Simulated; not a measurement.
Step 1 of the relaxation of Ru vacancy + Ru vacancy + Ru on the Al site in RuAl (Pm-3m), charge 0: positions (Å) and forces (eV/Å). The numbers are results of PBE, PAW (plane waves to 420 eV), not measurements. 4×4×4 shifted k-points, no spin polarisation. The relaxation began from host sites. No random moves were made, so the site's symmetry is held.

```
52
Lattice="9.0118 0.0000 0.0000 0.0000 9.0118 0.0000 0.0000 0.0000 9.0118" Properties=species:S:1:pos:R:3:forces:R:3 pbc="T T T"
Ru     0.0000     0.0000     0.0000    0.3814    0.3814    0.5729
Al     0.0000     0.0000     3.0039   -0.0581   -0.0581   -0.1130
Al     0.0000     0.0000     6.0079    0.1097    0.1097   -0.1372
Ru     1.5020     1.5020     7.5099   -0.1047   -0.1047    0.1976
Al     0.0000     3.0039     0.0000    0.0839   -0.1929    0.0980
Ru     1.5020     4.5059     1.5020    0.0261   -0.3336    0.1838
Al     0.0000     3.0039     3.0039   -0.0808    0.1407    0.0586
Ru     1.5020     4.5059     4.5059   -0.0097   -0.3995   -0.1786
Al     0.0000     3.0039     6.0079    0.0505   -0.0373   -0.1409
Ru     1.5020     4.5059     7.5099    0.0562   -0.3455    0.0048
Al     0.0000     6.0079     0.0000   -0.0162   -0.0686   -0.0409
Ru     1.5020     7.5099     1.5020   -0.1765    0.4543   -0.0353
Al     0.0000     6.0079     3.0039   -0.1098   -0.0654    0.0487
Ru     1.5020     7.5099     4.5059    0.0425    0.4137   -0.1936
Al     0.0000     6.0079     6.0079   -0.0350   -0.0621   -0.0069
Ru     1.5020     7.5099     7.5099    0.1099    0.1703   -0.1980
Al     3.0039     0.0000     0.0000   -0.1929    0.0839    0.0980
Ru     4.5059     1.5020     1.5020   -0.3336    0.0261    0.1838
Al     3.0039     0.0000     3.0039    0.1407   -0.0808    0.0586
Ru     4.5059     1.5020     4.5059   -0.3995   -0.0097   -0.1786
Al     3.0039     0.0000     6.0079   -0.0373    0.0505   -0.1409
Ru     4.5059     1.5020     7.5099   -0.3455    0.0562    0.0048
Al     3.0039     3.0039     0.0000   -0.0115   -0.0115    0.0893
Ru     4.5059     4.5059     1.5020   -0.0721   -0.0721   -0.0613
Al     3.0039     3.0039     3.0039    0.0620    0.0620   -0.0405
Ru     4.5059     4.5059     4.5059   -0.0731   -0.0731    0.0455
Al     3.0039     3.0039     6.0079    0.0521    0.0521   -0.1788
Ru     4.5059     4.5059     7.5099    0.0819    0.0819    0.0331
Al     3.0039     6.0079     0.0000    0.0739   -0.0607   -0.0629
Ru     4.5059     7.5099     1.5020   -0.0805    0.0616    0.0317
Al     3.0039     6.0079     3.0039    0.2026   -0.1183    0.0994
Ru     4.5059     7.5099     4.5059   -0.0862    0.1075    0.0315
Al     3.0039     6.0079     6.0079    0.1426   -0.0950   -0.0460
Ru     4.5059     7.5099     7.5099    0.1037   -0.1514   -0.0549
Al     6.0079     0.0000     0.0000   -0.0686   -0.0162   -0.0409
Ru     7.5099     1.5020     1.5020    0.4543   -0.1765   -0.0353
Al     6.0079     0.0000     3.0039   -0.0654   -0.1098    0.0487
Ru     7.5099     1.5020     4.5059    0.4137    0.0425   -0.1936
Al     6.0079     0.0000     6.0079   -0.0621   -0.0350   -0.0069
Ru     7.5099     1.5020     7.5099    0.1703    0.1099   -0.1980
Al     6.0079     3.0039     0.0000   -0.0607    0.0739   -0.0629
Ru     7.5099     4.5059     1.5020    0.0616   -0.0805    0.0317
Al     6.0079     3.0039     3.0039   -0.1183    0.2026    0.0994
Ru     7.5099     4.5059     4.5059    0.1075   -0.0862    0.0315
Al     6.0079     3.0039     6.0079   -0.0950    0.1426   -0.0460
Ru     7.5099     4.5059     7.5099   -0.1514    0.1037   -0.0549
Al     6.0079     6.0079     0.0000   -0.0474   -0.0474    0.0616
Ru     7.5099     7.5099     1.5020   -0.0786   -0.0786    0.0893
Al     6.0079     6.0079     3.0039   -0.1010   -0.1010    0.0989
Ru     7.5099     7.5099     4.5059    0.0157    0.0157    0.0456
Al     6.0079     6.0079     6.0079   -0.1303   -0.1303   -0.1856
Ru     7.5099     7.5099     7.5099    0.2587    0.2587    0.2856
```

The cell's energy here lies 0.29 eV above the relaxed end, reached after 6 steps.
